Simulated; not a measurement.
# (SrZrO3)9/(BaZrO3)1 cubic perovskite (001) superlattice on SrZrO3 (SrZrO3 held in this type, which need not be the stable form; untilted and non-polar, as the cell's symmetry holds it, where a distortion can lie lower)

A (001) superlattice of 9 unit cells of SrZrO3 and 1 of BaZrO3 (both in the cubic perovskite type), in-plane lattice that of SrZrO3; the cell holds Sr9O30Zr10Ba1 (SrZrO3 held in this type, which need not be the stable form; untilted and non-polar, as the cell's symmetry holds it, where a distortion can lie lower).

These are PBE (plane waves to 420 eV, PAW) values and carry that method's errors. Spin–orbit coupling is left out; PBE gaps are too small against experiment. Its k-point mesh 6×6×1, Fermi–Dirac width 0.01 eV.

The period is 41.80 Å and the in-plane lattice vector is 4.172 Å. The strain of bulk BaZrO3 held on this lattice, in plane and along the normal is -1.31 %, then +0.74 % and the PBE gap of the superlattice over the mesh and listed points off it is 3.27 eV.

```
CELL_PARAMETERS angstrom
      4.17207     0.00000     0.00000
      0.00000     4.17207     0.00000
      0.00000     0.00000    41.80426
ATOMIC_POSITIONS crystal
  Sr 0.00000 0.00000 0.99950
  O  0.50000 0.50000 0.99947
  Zr 0.50000 0.50000 0.04940
  O  0.50000 0.00000 0.04942
  O  0.00000 0.50000 0.04942
  Sr 0.00000 0.00000 0.09927
  O  0.50000 0.50000 0.09928
  Zr 0.50000 0.50000 0.14919
  O  0.50000 0.00000 0.14919
  O  0.00000 0.50000 0.14919
  Sr 0.00000 0.00000 0.19909
  O  0.50000 0.50000 0.19909
  Zr 0.50000 0.50000 0.24899
  O  0.50000 0.00000 0.24899
  O  0.00000 0.50000 0.24899
  Sr 0.00000 0.00000 0.29889
  O  0.50000 0.50000 0.29890
  Zr 0.50000 0.50000 0.34880
  O  0.50000 0.00000 0.34880
  O  0.00000 0.50000 0.34880
  Sr 0.00000 0.00000 0.39870
  O  0.50000 0.50000 0.39870
  Zr 0.50000 0.50000 0.44860
  O  0.50000 0.00000 0.44860
  O  0.00000 0.50000 0.44860
  Sr 0.00000 0.00000 0.49850
  O  0.50000 0.50000 0.49850
  Zr 0.50000 0.50000 0.54841
  O  0.50000 0.00000 0.54841
  O  0.00000 0.50000 0.54841
  Sr 0.00000 0.00000 0.59831
  O  0.50000 0.50000 0.59831
  Zr 0.50000 0.50000 0.64821
  O  0.50000 0.00000 0.64821
  O  0.00000 0.50000 0.64821
  Sr 0.00000 0.00000 0.69813
  O  0.50000 0.50000 0.69812
  Zr 0.50000 0.50000 0.74800
  O  0.50000 0.00000 0.74798
  O  0.00000 0.50000 0.74798
  Sr 0.00000 0.00000 0.79790
  O  0.50000 0.50000 0.79793
  Zr 0.50000 0.50000 0.84763
  O  0.50000 0.00000 0.84700
  O  0.00000 0.50000 0.84700
  Ba 0.00000 0.00000 0.89870
  O  0.50000 0.50000 0.89870
  Zr 0.50000 0.50000 0.94976
  O  0.50000 0.00000 0.95040
  O  0.00000 0.50000 0.95040
```
